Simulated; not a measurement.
wurtzite GaP, (0001) cell, strained to GaP -2.0% (GaP held in this type, which need not be the stable form; held in plane at the lattice of GaP strained by -2 %): strain -2.00 and -2.00 % in plane, +0.74 % along the normal after relaxing.

```yaml
crystal:
  lattice:
    - [3.80396, 0.00000, 0.00000]
    - [-1.90198, 3.29433, 0.00000]
    - [0.00000, 0.00000, 6.44306]
  atoms:
    - { symbol: Ga, position: [0.33333, 0.66667, 0.00290] }
    - { symbol: P, position: [0.33333, 0.66667, 0.37310] }
    - { symbol: Ga, position: [0.66667, 0.33333, 0.50290] }
    - { symbol: P, position: [0.66667, 0.33333, 0.87310] }
```

Methods: PBE (plane waves to 420 eV, PAW); HSE06 (plane waves to 420 eV, PAW); HSE06 with spin-orbit coupling (plane waves to 420 eV, PAW). Geometries and values that name no level are of the first. Values not marked SOC have no spin–orbit coupling; PBE gaps are too small against experiment. Its k-point mesh 6×6×3, Fermi–Dirac width 0.01 eV. HSE06 ran on meshes of its own (6×6×3); its edges and gaps are taken over the mesh and over extra points off it, mostly where PBE has its edges.

All levels ran on one geometry.

```
level       mesh  gap (eV)  valence edge over the mean potential (eV)  conduction edge (eV)
---------  -----  --------  -----------------------------------------  --------------------
HSE06      6×6×3      2.05                                       3.41                  5.46
HSE06+SOC  6×6×3      2.02                                       3.44                  5.46
```
